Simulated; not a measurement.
Start from GaCuSe2 in the chalcopyrite structure (space group I-42d, No. 122).

Space group I-42d (No. 122); a = 5.6719 Å, b = 5.6719 Å, c = 11.2625 Å, α = 90.00°, β = 90.00°, γ = 90.00°

```csv
atom,site,symmetry,x,y,z
Cu,4a,-4..,0.0000,0.0000,0.0000
Ga,4b,-4..,0.0000,0.0000,0.5000
Se,8d,.2.,0.2500,0.2562,0.3750
```
(The calculation used a cell of 8 atoms; values per cell refer to that cell.)

The values are results of Kohn–Sham DFT with the PBE functional, run with PAW and 420 eV plane waves, no spin-orbit coupling, not measurements.

For the base:

```
Item                      Result
-------------------  -----------
Lattice parameter a  10.718 bohr
```

Modification: full substitution Cu → H; the structure is relaxed again.

**Question.** How does this affect the lattice parameter a?

**Answer.** The lattice parameter a falls by 0.5736 bohr to 10.145 bohr.

The relaxed cell keeps the space group I-42d, which holds H on the Cu site with four Se neighbours at 2.21 Å, much longer than an ordinary H–Se bond. A relaxation without this symmetry could move H off-centre and change the cell. No phonon test of stability was made. As relaxed here, GaHSe2 is a hypothetical phase, not in the database extracts checked. All final runs are without spin polarisation.
